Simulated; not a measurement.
For ZrSi (model structure, started from the NbAs type, I4₁md, No. 109, 4 atoms in the primitive cell; a and c are those of the conventional cell), PBEsol (PAW) gives:

lattice constant a: 3.403 Å
c axis length: 13.638 Å
formation enthalpy: -0.390 eV/atom

Q: What does PBE-D3(BJ) (PAW) give for the same quantities?

A: 
- lattice constant a: 3.400 Å (decreases by 0.1 %)
- lattice parameter c: 13.620 Å (shrinks by 0.1 %)
- formation enthalpy: -0.386 eV/atom (moves by +0.004 eV/atom)

Changes are worked out from the printed values.

Unless a cell is named, each level is at its own relaxed cell (PBEsol 19.75, PBE-D3(BJ) 19.68 Å³/atom).

The program's density-functional and Hartree–Fock values are scalar-relativistic unless marked +SOC, with PAW data made under PBE.

A model structure was made by putting elements into a prototype or built by hand; it is no filed structure, need not be a known phase, and can be a saddle point held by its symmetry.

The program is a quantum-chemistry and plane-wave code.
